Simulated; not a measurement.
Start from SiO2 (space group P3_221, No. 154; a = 4.8658 Å, c = 5.3652 Å).

Method: LDA, without spin-orbit coupling.

One change was made to it. Results:

The band gap increases by 0.08 eV (5.83 eV → 5.91 eV); the smallest direct gap rises by 0.05 eV, from 6.12 eV to 6.17 eV; the electron mass becomes 0.49 mₑ (at Γ) (base: 0.50 mₑ (at Γ)); the density goes up by 0.07 g/cm³ (2.72 g/cm³ → 2.79 g/cm³).

**Question.** What was done to the base?
A) pressure 4.5 GPa
B) pressure 30 GPa
C) pressure −2 GPa
D) pressure 0.9 GPa

**Answer.** D, pressure 0.9 GPa. For comparison, the band gap in the other runs: pressure 30 GPa gives 6.93 eV; pressure 4.5 GPa gives 6.17 eV; pressure −2 GPa gives 5.60 eV.

Load acts through the strain it causes; cell and atoms are relaxed under it. Masses are band curvatures over ±0.01 Å⁻¹ around the edge. Stability against distortions was not tested. Competing high-pressure phases were not computed.
